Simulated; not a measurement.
Related cells compared by their density of states at the Fermi level.

Cell A: Au (fcc, Fm-3m), 1 atom in the cell, k-point mesh 26×26×26 on the run's own vectors.
```xyz
1
Lattice="0.0000 2.0792 2.0792 2.0792 0.0000 2.0792 2.0792 2.0792 0.0000" Properties=species:S:1:pos:R:3 pbc="T T T"
Au     0.0000     0.0000     0.0000
```

Cell B: ZnCu (CsCl type, Pm-3m), 2 atoms in the cell; spin state with PBE: run without spin, k-point mesh 16×16×16 on the run's own vectors.
```cif
data_CuZn
_chemical_formula_sum 'Cu1 Zn1'
_space_group_name_H-M_alt 'P 1'
_space_group_IT_number 1
_cell_length_a 2.96339
_cell_length_b 2.96339
_cell_length_c 2.96339
_cell_angle_alpha 90.000
_cell_angle_beta 90.000
_cell_angle_gamma 90.000
loop_
_space_group_symop_operation_xyz
  'x, y, z'
loop_
_atom_site_label
_atom_site_type_symbol
_atom_site_fract_x
_atom_site_fract_y
_atom_site_fract_z
_atom_site_occupancy
Cu1 Cu 0.00000 0.00000 0.00000 1
Zn1 Zn 0.50000 0.50000 0.50000 1
```

Cell C: TiN (rock salt, Fm-3m), 2 atoms in the cell; spin state with PBE: run without spin, k-point mesh 14×14×14 on the run's own vectors.
```yaml
crystal:
  lattice:
    - [0.00000, 2.12339, 2.12339]
    - [2.12339, 0.00000, 2.12339]
    - [2.12339, 2.12339, 0.00000]
  atoms:
    - { symbol: Ti, position: [0.00000, 0.00000, 0.00000] }
    - { symbol: N, position: [0.50000, 0.50000, 0.50000] }
```

All numbers come from an electronic-structure code, plane waves with PAW, its PAW set soft_1, cutoff 500 eV. The structures are at rest with PBE; other levels are single points on them. Neutral cells; Fermi-Dirac smearing of at most 0.10 eV in the solids, energies taken to zero width. The lattices are those relaxed with PBE, so at other levels the solids can be strained. Spin-orbit coupling is left out. The d electrons get no Hubbard U. A dispersion term ran beside these levels; it doesn't touch the electrons. Both spins, broadened by a Gaussian of 0.2 eV on the run's mesh.

**Question.** What does r2SCAN give for the density of states at the Fermi level of each cell (states/eV per atom)?

**Answer.** 
```csv
cell,r2SCAN
A,0.25
B,0.25
C,0.44
```

With r2SCAN the value is lowest for A and B and highest for C.
